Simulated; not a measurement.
## What biaxial strain +2.08 %, plane normal [111], relaxed out of plane does to CdTe

Consider CdTe in the zinc blende structure (space group F-43m, No. 216; a = 6.6180 Å). Axes: x, y, z lie along the cube axes.

One thing is altered: tensile biaxial strain of 2.08 % in the plane normal to [111], as in epitaxy on a mismatched substrate; the out-of-plane cell vector and the atoms relax.

Level of theory: PBE, spin-orbit coupling left out. k-mesh 9×9×9 (Γ-centred); smearing 0.05 eV (Fermi–Dirac).

The volume per atom grows by 0.95 Å³ to 37.18 Å³ and the space group becomes R3m (No. 160) (base: F-43m (No. 216)). The shortest interatomic distance rises by 0.0045 Å to 2.870 Å and the energy increases by 6.2 meV/atom. The pressure (mean of the normal stresses, compression positive) goes from zero to -0.86 GPa and the band gap decreases by 0.15 eV (0.59 eV → 0.44 eV) (an upper bound: an edge found on the path is not a true extremum; the changed cell). The out-of-plane strain amounts to -1.53 % and the ratio −ε⊥/ε∥ comes out as 0.73. The mean in-plane stress (compression positive) amounts to -1.3 GPa.

Spin-orbit coupling, missing from the scalar runs, can matter with Te. Whether these cells are dynamically stable was not tested.
